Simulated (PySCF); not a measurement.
PySCF 2.14.0, TPSSH/def2-svp, df: Ga(H)(F)2(AsH3) ([AsH3].[F][GaH][F]), 8 atoms. The geometry is a generated start, not checked to be a minimum at this level.

| Item | Value |
|---|---|
| task | energy |
| method | tpssh |
| basis | def2-svp |
| two-electron scheme | density fitting |
| mol.max_memory | 3000 MB |
| mf.max_cycle | 100 |
| mf.conv_tol | 1e-09 (default) |
| mf.grids.level | 3 (default) |
| basis functions | 112 |
| grid points | 109088 |

```xyz
8

Ga     0.5942     1.4589     0.2765
H      2.0398     1.7417    -0.0095
F      0.1012     1.2810     1.9416
F     -0.5915     2.0661    -0.8587
As    -0.1148    -1.1643    -0.3095
H     -0.6191    -1.7714    -1.5836
H     -1.4989    -1.0892     0.2429
H      0.0891    -2.5226     0.3004
```

With the defaults (mf.DIIS = CDIIS, mf.diis = true, mf.diis_space = 8, mf.damp = 0, mf.diis_start_cycle = 1, newton = off, mf.init_guess = minao) it converges in 12 Fock builds. One run each on 2 threads, 1 BLAS thread, with these changes:
- mf.diis = false
- mf.diis_space = 5
- mf.damp = 0.7, mf.diis_start_cycle = 8
- mf.init_guess = mod_huckel
- mf.diis = false, mf.damp = 0.7, mf.diis_start_cycle = 999
- mf.DIIS = EDIIS
- mf.init_guess = atom
- mf.init_guess = 1e
- newton = Hessian by the SCF's own integrals

**Question.** Which of these changes keep the SCF from converging, or lead it to another solution?

**Answer.** No convergence: mf.DIIS = EDIIS; mf.diis = false (the run ends without SCF convergence in 100 cycles). The rest reach the solution of the defaults.

```
setting                                                    Fock builds             end
---------------------------------------------------------  -----------  --------------
the defaults                                                        12   same solution
mf.init_guess = atom                                                12   same solution
mf.diis_space = 5                                                   13   same solution
mf.init_guess = mod_huckel                                          14   same solution
mf.damp = 0.7, mf.diis_start_cycle = 8                              15   same solution
mf.init_guess = 1e                                                  22   same solution
mf.diis = false, mf.damp = 0.7, mf.diis_start_cycle = 999           26   same solution
newton = Hessian by the SCF's own integrals                         34   same solution
mf.DIIS = EDIIS                                                    101  no convergence
mf.diis = false                                                    101  no convergence
```

Under newton the count holds the products with the orbital Hessian.
